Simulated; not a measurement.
Take Mg2Sn (space group Fm-3m, No. 225; a = 6.8162 Å) as the base.

Method: PBE/PAW, no spin-orbit coupling.

One change was made to it. Results:

The band gap remains zero; the lattice parameter a drops by 0.090 bohr (12.881 bohr → 12.791 bohr).

Problem. Name the change that was made.
A. pressure −1 GPa
B. pressure 2.1 GPa
C. pressure 9 GPa
D. pressure 0.9 GPa

Solution. D, pressure 0.9 GPa. For comparison, the lattice parameter a in the other runs: pressure 9 GPa gives 12.218 bohr; pressure −1 GPa gives 12.993 bohr; pressure 2.1 GPa gives 12.682 bohr.

Load acts through the strain it causes; cell and atoms are relaxed under it. Whether these cells are dynamically stable was not tested. Competing high-pressure phases were not computed.
